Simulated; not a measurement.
## MgTe, response to strain

Consider MgTe in the wurtzite structure (space group P6_3mc, No. 186).

```yaml
crystal:
  lattice:
    - [4.60846, 0.00000, 0.00000]
    - [-2.30423, 3.99105, 0.00000]
    - [0.00000, 0.00000, 7.50071]
  atoms:
    - { symbol: Mg, position: [0.66667, 0.33333, 0.00081] }
    - { symbol: Mg, position: [0.33333, 0.66667, 0.50081] }
    - { symbol: Te, position: [0.66667, 0.33333, 0.62439] }
    - { symbol: Te, position: [0.33333, 0.66667, 0.12439] }
```

Cartesian axes are those of the cell as printed.

Strains are applied to the cell and any free atomic positions relax; under biaxial strain the out-of-plane vector relaxes too.

Method: PBE, PAW, cutoff 420 eV, spin-orbit coupling left out.

Notes on the quantities. pressure: mean of the normal stresses, compression positive.

```csv
variant,volume per atom,pressure
base,34.49 Å³,0.00 GPa
"biaxial strain −4.75 %, plane normal [001], relaxed out of plane",32.50 Å³,2.10 GPa
"biaxial strain −1.65 %, plane normal [001], relaxed out of plane",33.81 Å³,0.68 GPa
tensor shear ε_xy = −0.69 %,34.49 Å³,-0.01 GPa
```

Stability against distortions was not tested.
